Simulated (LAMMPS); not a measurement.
Dislocation glide with the stress varied; first case: a periodic row of edge dislocations in Al (fcc), 138 Å apart on the (111) plane, under a shear stress of 50 MPa at 300 K (17460 atoms).

All values are model results, not measurements: classical MD, pair style eam, file Al_jnp.eam (LAMMPS).

| stress (MPa) | speed | drag |
|---|---|---|
| 50 | 1660 ± 10 m/s | 8.6e-6 Pa s |
| 100 | 1912 ± 3 m/s | 1.5e-5 Pa s |
| 200 | 1977 ± 3 m/s | 2.9e-5 Pa s |

Caution: at such speeds drag grows with speed, so τ b / v is not the low-speed coefficient.

The ± values are statistical; the model's systematic error is not in them.
